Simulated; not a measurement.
## What biaxial strain −1.20 %, plane normal [001], relaxed out of plane does to CsSnI3

Consider CsSnI₃ in the cubic perovskite structure (space group Pm-3m, No. 221; a = 6.271 Å). Axes: x, y, z lie along the cube axes.

The change: compressive biaxial strain of 1.20 % in the plane normal to [001], as in epitaxy on a mismatched substrate; the out-of-plane cell vector and the atoms relax.

The values are results of Kohn–Sham DFT with the PBE functional, run with PAW and 420 eV plane waves, without spin-orbit coupling, not measurements. k-mesh 6×6×6 (Γ-centred); smearing 0.05 eV (Fermi–Dirac).

```tsv
quantity	base	changed	shift
volume per atom	49.33 Å³	48.47 Å³	-0.86 Å³
space group	Pm-3m (No. 221)	P4/mmm (No. 123)	–
shortest interatomic distance	5.926 bohr	5.854 bohr	-0.0711 bohr
energy relative to the base (free energy F)	0 meV/atom	+2.5 meV/atom	+2.5 meV/atom
pressure (mean of the normal stresses, compression positive)	0.11 GPa	0.41 GPa	+0.306 GPa
band gap	0.45 eV	0.29 eV	-0.16 eV
gap character	–	direct at A	–
hole mass	0.048 mₑ (at R)	0.037 mₑ out of plane, 0.040 mₑ in plane (at R)	–
out-of-plane strain	–	+0.65 %	–
ratio −ε⊥/ε∥	–	0.54	–
mean in-plane stress (compression positive)	–	+0.6 GPa	–
```

Cost of the whole job for the changed cell (relaxation, final SCF and bands): around 2.4 core-minutes (rough).

Spin-orbit coupling, missing from the scalar runs, can matter with I. Effective masses come from finite differences of ±0.01 Å⁻¹. Stability against distortions was not tested. Many cubic perovskites are stable only at high temperature; tilts and polar distortions were not tested. The zero or small gap of CsSnI3 under biaxial strain −1.20 %, plane normal [001], relaxed out of plane can change with the level of theory. k-point labels follow each cell's own Brillouin zone.
